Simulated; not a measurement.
**Hypothetical diamond Mg: thickness series**

The parent structure is Mg in the diamond structure (space group Fd-3m, No. 227; a = 6.8713 Å; a hypothetical phase, not in the database extracts checked). Axes: x, y, z lie along the cube axes.

Free-standing slabs (2 atom(s) a layer) normal to [110] with 15 Å of vacuum; in-plane cell held at bulk, atoms relaxed. The 4- and 6-layer slabs collapsed to a denser packing and are no longer diamond-like, so their rows don't show the effect of thickness alone.

Level of theory: PBE/PAW, no SOC.

Notes on the quantities. layer's space group: with vacuum.

```json
[
 {"variant": "base", "band gap": "zero", "thickness between the outermost nuclei": "–", "shortest interatomic distance": "2.975 Å", "layer's space group": "–"},
 {"variant": "1 layer", "band gap": "0.28 eV", "thickness between the outermost nuclei": "–", "shortest interatomic distance": "3.407 Å", "layer's space group": "Pmma (No. 51)"},
 {"variant": "2 layers", "band gap": "zero", "thickness between the outermost nuclei": "2.56 Å", "shortest interatomic distance": "3.025 Å", "layer's space group": "Pmna (No. 53)"},
 {"variant": "3 layers", "band gap": "zero", "thickness between the outermost nuclei": "4.74 Å", "shortest interatomic distance": "2.939 Å", "layer's space group": "Pmma (No. 51)"},
 {"variant": "4 layers", "band gap": "zero", "thickness between the outermost nuclei": "5.23 Å", "shortest interatomic distance": "2.575 Å", "layer's space group": "Pmna (No. 53)"},
 {"variant": "5 layers", "band gap": "zero", "thickness between the outermost nuclei": "9.92 Å", "shortest interatomic distance": "2.975 Å", "layer's space group": "Pmma (No. 51)"},
 {"variant": "6 layers", "band gap": "zero", "thickness between the outermost nuclei": "7.77 Å", "shortest interatomic distance": "2.790 Å", "layer's space group": "Pmna (No. 53)"},
 {"variant": "7 layers", "band gap": "zero", "thickness between the outermost nuclei": "14.59 Å", "shortest interatomic distance": "2.958 Å", "layer's space group": "Pmma (No. 51)"}
]
```

Stability against distortions was not tested.
